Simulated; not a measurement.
The starting structures come from a database of crystals and need not be the phases stable at ambient conditions.

Evanescent states of ZnS (P3m1, not sure to be the ambient phase, 28 atoms a cell, 19.6 Å³ an atom) along the normal of (001)

Computed with r2SCAN (plane waves, PAW).

No gap correction and no spin-orbit coupling.

Energies count from the valence-band top; κ is the least over a 12×12 mesh across the current.

```tsv
E (eV)	κ (1/Å)	where
0.07	0.064	Γ
0.21	0.097	Γ
0.35	0.118	Γ
0.49	0.134	Γ
0.63	[?]	Γ
0.77	[?]	Γ
0.91	[?]	Γ
1.05	[?]	Γ
1.19	[?]	Γ
1.33	[?]	Γ
1.47	[?]	Γ
1.61	[?]	Γ
1.75	[?]	Γ
1.89	[?]	Γ
2.03	[?]	Γ
2.17	0.143	Γ
2.31	0.128	Γ
2.45	0.108	Γ
2.59	0.077	Γ
```

Problem. Fill in the missing entries.

Solution. 
- 0.63, κ (1/Å): 0.147
- 0.77, κ (1/Å): 0.156
- 0.91, κ (1/Å): 0.163
- 1.05, κ (1/Å): 0.169
- 1.19, κ (1/Å): 0.172
- 1.33, κ (1/Å): 0.174
- 1.47, κ (1/Å): 0.174
- 1.61, κ (1/Å): 0.172
- 1.75, κ (1/Å): 0.168
- 1.89, κ (1/Å): 0.162
- 2.03, κ (1/Å): 0.154
